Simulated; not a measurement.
We look at the energy of one form of GaP over another. The value is E(A) − E(B), in meV per atom.

A: GaP (P6₃/mmc), 4 atoms in the cell; this is a structure built by hand that this text hasn't matched to a measured one, k-point mesh 12×12×8 on the run's own vectors.
```xyz
4
Lattice="4.0629 0.0000 0.0000 -2.0315 3.5186 0.0000 0.0000 0.0000 5.8400" Properties=species:S:1:pos:R:3 pbc="T T T"
Ga     0.0000     2.3457     1.4600
P      0.0000     2.3457     4.3800
Ga     2.0315     1.1729     4.3800
P      2.0315     1.1729     1.4600
```

B: GaP (wurtzite, P6₃mc), 4 atoms in the cell; this is a cell whose start was taken from, or built on, an entry of a structure database, and that this text hasn't matched to a measured one, k-point mesh 12×12×6 on the run's own vectors.
```xyz
4
Lattice="3.8814 0.0000 0.0000 -1.9407 3.3614 0.0000 0.0000 0.0000 6.3964" Properties=species:S:1:pos:R:3 pbc="T T T"
Ga     1.9407     1.1205     3.1980
Ga     0.0000     2.2409    -0.0002
P      1.9407     1.1205     5.5906
P      0.0000     2.2409     2.3924
```

Plane-wave PAW calculations with the program, its default PAW set, cutoff 420 eV. The structures are at rest with PBE. Neutral cells; Fermi-Dirac smearing of at most 0.05 eV in the solids, energies taken to zero width. A dispersion term (D3(BJ), or D4 for r2SCAN) was computed beside these levels and is taken off wherever the name lacks it. Space groups of crystals are read within 0.01 Å. No zero-point or thermal terms. No phonons were computed, so the higher form may be unstable once its symmetry is let go.

### Question
What is the computed value (PBE)?

### Answer
355 meV/atom for A less B, so GaP (wurtzite, P6₃mc) (B) lies lower.
